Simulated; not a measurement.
The parent structure is KI in the rock salt structure (space group Fm-3m, No. 225; a = 7.182 Å). Axes: x, y, z lie along the cube axes.

Computed with PBE, no spin-orbit coupling.

Strains are applied to the cell and any free atomic positions relax; under biaxial strain the out-of-plane vector relaxes too.

One change was made to it. Results:

The energy increases by 5.4 meV/atom; the pressure (mean of the normal stresses, compression positive) goes from zero to 0.54 GPa; the valley order (the lowest conduction-band minima on the path, energy above the VBM, named in the base's zone) goes from Γ 3.86 eV; X along ⟨100⟩ 5.02 eV to Γ 3.95 eV; X along [100] 4.94 eV; X along [001] 4.97 eV.

### Question
What was done to the base?
(A) biaxial strain +0.50 %, plane normal [001], relaxed out of plane
(B) biaxial strain +1.00 %, plane normal [001], relaxed out of plane
(C) biaxial strain −2.50 %, plane normal [001], relaxed out of plane
(D) biaxial strain −2.00 %, plane normal [001], relaxed out of plane
(E) biaxial strain −1.50 %, plane normal [001], relaxed out of plane

### Answer
C, biaxial strain −2.50 %, plane normal [001], relaxed out of plane. For comparison, the valley order in the other runs: biaxial strain −2.00 %, plane normal [001], relaxed out of plane gives Γ 3.93 eV; X along [100] 4.96 eV; X along [001] 4.98 eV; biaxial strain +0.50 %, plane normal [001], relaxed out of plane gives Γ 3.84 eV; X along [001] 5.02 eV; X along [100] 5.03 eV; biaxial strain +1.00 %, plane normal [001], relaxed out of plane gives Γ 3.82 eV; X along [001] 5.03 eV; X along [100] 5.04 eV; biaxial strain −1.50 %, plane normal [001], relaxed out of plane gives Γ 3.91 eV; X along [100] 4.97 eV; X along [001] 4.99 eV.

With I present, leaving out spin-orbit coupling can change the band edges. The levels and masses belong to the bands next to the band gap. No phonon test of stability was made.
